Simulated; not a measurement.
Results of rVV10 (PAW) for rock-salt LaS.

Run with plane-wave cutoff 500 eV, scalar-relativistic PAW data made under PBE.

Computed at the level's own relaxed cell.

### Question
Give the computed volume per atom and equilibrium lattice constant a.

### Answer

- volume per atom: 25.98 Å³/atom
- equilibrium lattice constant a: 5.923 Å

Note: the relaxation could not lower the start's symmetry, so the cell can be a saddle point above a distorted one.

Spin–orbit coupling is not included.

Static lattice: no zero-point or thermal effects.

Cost on a shared machine: around 23 core-seconds (rough).
